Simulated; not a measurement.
A 32-atom cell of (Al,In)As started in the zinc blende structure, site fractions Al 0.125, In 0.875, short-range order -0.05 among the nearest mixed sites (0 is random, a negative value favours unlike neighbours), space group Fmm2 at the end, an ordered arrangement that its symmetry holds. The mixed sublattice has 16 sites.

The mixing enthalpy is taken against the end members in the zinc blende type, relaxed in the same cell and mesh.

Computed with PBE (plane waves to 420 eV, PAW). Spin–orbit coupling is left out; PBE gaps are too small against experiment. Its k-point mesh 3×3×3, Fermi–Dirac width 0.01 eV.

```csv
cell,energy at zero smearing (eV)
AlAs,-86313.852
InAs,-167271.493
AlIn7As8,-157151.607
```

Work out the mixing enthalpy per mixed site and the interaction parameter Ω of a regular solution.

With x = 14/16 of the second end member, ΔH = [-157151.607 − 2/16 × (-86313.852) − 14/16 × (-167271.493)] / 16 = 11.3 meV against the separate end members. Ω = ΔH / x(1 − x) = 103 meV.
